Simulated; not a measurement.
```yaml
crystal:
  lattice:
    - [2.73769, 0.00000, 0.00000]
    - [-1.36884, 2.37091, 0.00000]
    - [0.00000, 0.00000, 22.35966]
  atoms:
    - { symbol: Ir, position: [0.00000, 0.00000, 0.99987] }
    - { symbol: Ir, position: [0.33333, 0.66667, 0.10041] }
    - { symbol: Ir, position: [0.66667, 0.33333, 0.19993] }
    - { symbol: Ir, position: [0.00000, 0.00000, 0.30003] }
    - { symbol: Ir, position: [0.33333, 0.66667, 0.40000] }
    - { symbol: Ir, position: [0.66667, 0.33333, 0.49997] }
    - { symbol: Ir, position: [0.00000, 0.00000, 0.60007] }
    - { symbol: Ir, position: [0.33333, 0.66667, 0.69959] }
    - { symbol: Ir, position: [0.66667, 0.33333, 0.80013] }
    - { symbol: Ir, position: [0.33333, 0.66667, 0.90000] }
```

These are PBE (plane waves to 420 eV, PAW) values and carry that method's errors. Spin–orbit coupling is left out. Its k-point mesh 27×27×5, Fermi–Dirac width 0.1 eV.

This stack holds a planar fault. Which, and at what energy?

1 × extrinsic fault in 3C of Ir, layers hccccccchc; about 340 mJ/m² each.
